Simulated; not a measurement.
**A computed series for NaI: response to strain**

Take NaI in the rock salt structure (space group Fm-3m, No. 225; a = 6.402 Å) as the base. Axes: x, y, z lie along the cube axes.

Strains are applied to the cell and any free atomic positions relax; under biaxial strain the out-of-plane vector relaxes too.

Computed with Kohn–Sham DFT with the PBEsol functional, run with PAW and 420 eV plane waves, spin-orbit coupling left out.

Candidates:
(a) biaxial strain +1.50 %, plane normal [001], relaxed out of plane
(b) biaxial strain +2.00 %, plane normal [001], relaxed out of plane
(c) biaxial strain −3.00 %, plane normal [001], relaxed out of plane

Question: Order them by out-of-plane strain, lowest first.

Answer: (b) biaxial strain +2.00 %, plane normal [001], relaxed out of plane (-0.80 %), (a) biaxial strain +1.50 %, plane normal [001], relaxed out of plane (-0.60 %), (c) biaxial strain −3.00 %, plane normal [001], relaxed out of plane (+1.36 %)

Stability against distortions was not tested.
